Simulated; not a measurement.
**GaN with two functionals, Ga → As**

The reference is GaN in the wurtzite structure (space group P6_3mc, No. 186; a = 3.219 Å, c = 5.244 Å).

(Cell as relaxed with PBE.)

Levels (PAW, earlier PAW set): PBE (420 eV, scalar-relativistic without spin-orbit coupling); r2SCAN (500 eV, no SOC).

Each level relaxes its own structure.

```
base                      PBE    r2SCAN
-------------------  --------  --------
volume per atom      11.76 Å³  11.37 Å³
lattice parameter a   3.219 Å   3.183 Å
band gap              1.71 eV   2.35 eV
```

One thing is altered: full substitution Ga → As; the structure is relaxed again.

```json
[
 {"quantity": "lattice parameter a", "PBE": "3.878 Å", "r2SCAN": "3.879 Å"},
 {"quantity": "c/a ratio", "PBE": "1.235", "r2SCAN": "1.220"},
 {"quantity": "shift of the gap caused by the change", "PBE": "-1.19 eV", "r2SCAN": "-1.80 eV"}
]
```

PBE's c/a ratio lies 0.015 above r2SCAN's; PBE's shift of the gap caused by the change lies 0.603 eV above r2SCAN's. Neither level is exact; r2SCAN is the comparison here, not a measurement.

Stability against distortions was not tested. As relaxed here, AsN is a hypothetical phase, not in the database extracts checked. AsN changed shape or symmetry markedly on relaxing and may have left the parent's structure type.
